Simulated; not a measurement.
Starting structure for H2 on the 1x1 (111) surface of fcc Pt, one in a 2x2 cell, started at the site 'bridge Pt-Pt (span 2.8 Å)'.

```yaml
crystal:
  lattice:
    - [5.61443, 0.00000, 0.00000]
    - [-2.80721, 4.86224, 0.00000]
    - [0.00000, 0.00000, 26.00000]
  atoms:
    - { symbol: Pt, position: [0.16667, 0.33333, 0.36788] }
    - { symbol: Pt, position: [0.16667, 0.83333, 0.36788] }
    - { symbol: Pt, position: [0.66667, 0.33333, 0.36788] }
    - { symbol: Pt, position: [0.66667, 0.83333, 0.36788] }
    - { symbol: Pt, position: [0.33333, 0.16667, 0.45641] }
    - { symbol: Pt, position: [0.33333, 0.66667, 0.45641] }
    - { symbol: Pt, position: [0.83333, 0.16667, 0.45641] }
    - { symbol: Pt, position: [0.83333, 0.66667, 0.45641] }
    - { symbol: Pt, position: [0.00000, 0.00000, 0.54359] }
    - { symbol: Pt, position: [0.00000, 0.50000, 0.54359] }
    - { symbol: Pt, position: [0.50000, 0.00000, 0.54359] }
    - { symbol: Pt, position: [0.50000, 0.50000, 0.54359] }
    - { symbol: Pt, position: [0.16667, 0.33333, 0.63212] }
    - { symbol: Pt, position: [0.16667, 0.83333, 0.63212] }
    - { symbol: Pt, position: [0.66667, 0.33333, 0.63212] }
    - { symbol: Pt, position: [0.66667, 0.83333, 0.63212] }
    - { symbol: H, position: [0.09898, 0.08333, 0.71904] }
    - { symbol: H, position: [0.23435, 0.08333, 0.71904] }
```

The numbers are results of PBE with D3(BJ) dispersion (plane waves to 420 eV, PAW), not measurements.

Set-up: 18 atoms, 6.9 Å thick at the start under the adsorbate (thin: gaps and levels are the slab's own); mesh 6x6x1; 0.1 eV smearing; dipole correction on; 8 atoms held, the rest relaxed; no symmetry held; no spin, no spin-orbit, no U. Held atoms (counted from 1): 1, 2, 3, 4, 5, 6, 7, 8.

Problem. Which atoms move most when this structure relaxes, how far, and what energy is gained?

Solution. the energy falls by 0.16 eV. At the end no host atom lies within bonding distance: H2 stays an intact, weakly held molecule. This is a local minimum, since H2 split into H atoms bound to the Pt surface lies lower. In D3-corrected PBE it is, or lies within 0.03 eV of, the lowest of the starts that converged. Moves over a fifth of the largest (Å, atoms counted from 1):

```json
[
 {"atom": "H17", "Δx": "-0.02", "Δy": "-0.04", "Δz": "0.83"},
 {"atom": "H18", "Δx": "-0.03", "Δy": "0.01", "Δz": "0.83"}
]
```

Path of the relaxation:

| step | E − E_final (eV) | largest force component (eV/Å) |
|---|---|---|
| 1 | 0.164 | 0.271 |
| 2 | 0.069 | 0.236 |
| 3 | 0.024 | 0.162 |
| 4 | 0.006 | 0.037 |
| 5 | 0.001 | 0.042 |
| 6 | 0.000 | 0.022 |
| 7 | 0.000 | 0.007 |
